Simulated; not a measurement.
Start of a relaxation of (AlP)11/(GaAs)3 wurtzite (0001) superlattice on GaAs (AlP and GaAs held in this type, which need not be the stable form):

```xyz
28
Lattice="4.0496 0.0000 0.0000 -2.0248 3.5070 0.0000 0.0000 0.0000 44.1121" Properties=species:S:1:pos:R:3 pbc="T T T"
Al     0.0000     2.3380     0.0000
P      0.0000     2.3380     2.3313
Al     2.0248     1.1690     3.1001
P      2.0248     1.1690     5.4313
Al     0.0000     2.3380     6.2002
P      0.0000     2.3380     8.5314
Al     2.0248     1.1690     9.3002
P      2.0248     1.1690    11.6315
Al     0.0000     2.3380    12.4003
P      0.0000     2.3380    14.7316
Al     2.0248     1.1690    15.5004
P      2.0248     1.1690    17.8316
Al     0.0000     2.3380    18.6005
P      0.0000     2.3380    20.9317
Al     2.0248     1.1690    21.7005
P      2.0248     1.1690    24.0318
Al     0.0000     2.3380    24.8006
P      0.0000     2.3380    27.1319
Al     2.0248     1.1690    27.9007
P      2.0248     1.1690    30.2320
Al     0.0000     2.3380    31.0008
P      0.0000     2.3380    33.3321
Ga     2.0248     1.1690    34.1302
As     2.0248     1.1690    36.6397
Ga     0.0000     2.3380    37.4673
As     0.0000     2.3380    39.9768
Ga     2.0248     1.1690    40.8044
As     2.0248     1.1690    43.3139
```

Computed with PBE (plane waves to 420 eV, PAW). No spin–orbit coupling. Its k-point mesh 9×9×1, Fermi–Dirac width 0.01 eV.

Held fixed: cell quantities a, b, angles; free forces relaxed under 0.02 eV/Å.

Q: What does it relax into, and how much energy is released?

A: The energy falls by 0.199 eV, and the end has space group P3m1, which the start had and the run cannot lower.

```xyz
28
Lattice="4.0496 0.0000 0.0000 -2.0248 3.5070 0.0000 0.0000 0.0000 44.4651" Properties=species:S:1:pos:R:3 pbc="T T T"
Al     0.0000     2.3380    -0.0504
P      0.0000     2.3380     2.3485
Al     2.0248     1.1690     3.0807
P      2.0248     1.1690     5.4797
Al     0.0000     2.3380     6.2126
P      0.0000     2.3380     8.6115
Al     2.0248     1.1690     9.3447
P      2.0248     1.1690    11.7436
Al     0.0000     2.3380    12.4767
P      0.0000     2.3380    14.8756
Al     2.0248     1.1690    15.6087
P      2.0248     1.1690    18.0076
Al     0.0000     2.3380    18.7407
P      0.0000     2.3380    21.1396
Al     2.0248     1.1690    21.8728
P      2.0248     1.1690    24.2716
Al     0.0000     2.3380    25.0047
P      0.0000     2.3380    27.4035
Al     2.0248     1.1690    28.1368
P      2.0248     1.1690    30.5355
Al     0.0000     2.3380    31.2648
P      0.0000     2.3380    33.6650
Ga     2.0248     1.1690    34.4144
As     2.0248     1.1690    36.9137
Ga     0.0000     2.3380    37.7517
As     0.0000     2.3380    40.2488
Ga     2.0248     1.1690    41.0899
As     2.0248     1.1690    43.5854
```
